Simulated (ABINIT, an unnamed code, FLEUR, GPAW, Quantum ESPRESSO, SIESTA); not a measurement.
**SrTe (Fm-3m, 2 atoms in the cell) computed with different codes at matched settings**

Self-consistent single point.

```
CELL_PARAMETERS angstrom
      0.00000     3.33599     3.33599
      3.33599     0.00000     3.33599
      3.33599     3.33599     0.00000
ATOMIC_POSITIONS crystal
  Sr 0.00000 0.00000 0.00000
  Te 0.50000 0.50000 0.50000
```

Shared settings, as the unnamed code writes them: kpoints.mp_grid.grid = 6 6 6; scf.occupations.method = fermi_dirac; scf.occupations.width = 0.0007 Ry. Potentials and cutoffs stand in the table.

```
code                                                                                                                                model  pressure (GPa)  gap on the mesh (eV)           cutoff
----------------  -----------------------------------------------------------------------------------------------------------------------  --------------  --------------------  ---------------
GPAW                                                                                         PBE, GPAW PAW datasets PBE (gpaw-data 1.0.1)            0.81                 1.750           600 eV
Quantum ESPRESSO                                                                        PBE, SSSP 1.1.2 efficiency (PBE) pseudopotentials            0.70                 1.691            40 Ry
SIESTA            GGA PBE, numerical atomic orbitals DZP, PseudoDojo PBE standard norm-conserving potentials (rewritten from UPF to PSML)            2.23                 2.805      grid 300 Ry
unnamed                                                                                                            PBE, default PAW files            0.70                 1.732          30.9 Ry
ABINIT                                                           PBE, norm-conserving pseudopotentials (PseudoDojo nc-sr-05 PBE standard)            0.68                 1.734            82 Ry
FLEUR                                                                        PBE, all-electron FLAPW (FLEUR), scalar-relativistic valence               –                 1.731  Kmax 3.8 1/bohr
```

A dash marks a value that a program does not give, or that is left out as unsure.

Gaps are read on the mesh.

On the unnamed code's run: spin-orbit coupling is off.

The spread over the programs that give each value: pressure within 1.55 GPa; gap on the mesh within 1.114 eV.

SIESTA uses small atom-centred bases, whose incompleteness enters pressures, forces and empty levels differently from a plane-wave cutoff. FLEUR treats all electrons, but the usual bases taken here (sphere radii, linearisation, local orbitals, empty states) were not tested for convergence, so the values are no reference for the others. The unnamed code's pressure is given at a fixed set of plane waves, as the other plane-wave codes print theirs. In the pressure, SIESTA (by 1.53) lies more than 1 GPa from the median of the plane-wave programs. In the gap, SIESTA (by 1.072) lies more than 0.12 eV from the median of the plane-wave programs.

On the base mesh (9 9 9) the same programs gave: the unnamed code pressure 0.69 GPa, gap on the mesh 1.764 eV; Quantum ESPRESSO pressure 0.70 GPa, gap on the mesh 1.724 eV; ABINIT pressure 0.67 GPa, gap on the mesh 1.767 eV; GPAW pressure 0.81 GPa, gap on the mesh 1.783 eV; FLEUR gap on the mesh 1.764 eV; SIESTA pressure 2.22 GPa, gap on the mesh 2.805 eV.

The starting cell has typed, rounded lattice constants, without a prior relaxation at this level. Its lattice was rescaled by a random factor within 2.5 % of one.

Left out of this page: CP2K (on another mesh).

Keys are those of the unnamed code.
